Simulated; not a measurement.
## GaAs, response to strain

The parent structure is GaAs in the zinc blende structure (space group F-43m, No. 216).

```
CELL_PARAMETERS angstrom
      0.00000     2.87279     2.87279
      2.87279     0.00000     2.87279
      2.87279     2.87279     0.00000
ATOMIC_POSITIONS crystal
  Ga 0.00000 0.00000 0.00000
  As 0.25000 0.25000 0.25000
```

Cartesian axes are those of the cell as printed.

Strains are applied to the cell and any free atomic positions relax; under biaxial strain the out-of-plane vector relaxes too.

Level of theory: Kohn–Sham DFT with the PBE functional, run with PAW and 420 eV plane waves, scalar-relativistic without spin-orbit coupling.

Candidates:
(a) biaxial strain +0.83 %, plane normal [111], relaxed out of plane
(b) biaxial strain −2.08 %, plane normal [111], relaxed out of plane
(c) biaxial strain −1.25 %, plane normal [111], relaxed out of plane

Task: Order them by out-of-plane strain, lowest first.

Result: (a) biaxial strain +0.83 %, plane normal [111], relaxed out of plane (-0.33 %), (c) biaxial strain −1.25 %, plane normal [111], relaxed out of plane (+0.52 %), (b) biaxial strain −2.08 %, plane normal [111], relaxed out of plane (+0.89 %)

Stability against distortions was not tested.
